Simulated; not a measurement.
**The (110) surface of diamond in its 1x1 cell, relaxed from an ideal cut (the real face may reconstruct), outermost plane spacing 1.26 Å in the ideal cut**

Level of theory: PBE (plane waves to 420 eV, PAW).

Slab: 20 atoms, 11.4 Å thick at the start; k 10x7x1, smearing 0.025 eV, dipole-corrected; all atoms relaxed; held to the start's symmetry, so lower structures may exist; no spin (no spin-polarised run to compare, though such a face may carry moments), no spin-orbit, no U. The slab shows no gap on its mesh.

The surface energy (mean of both faces) is 5.16 J/m² and the surface energy before relaxation is 6.77 J/m². The work function of the top face is 5.38 eV and the ionisation potential (bulk valence edge below the top vacuum level) is 6.23 eV. The energy released by relaxation is 1.81 eV and the cost is very roughly 3.0 core-minutes.
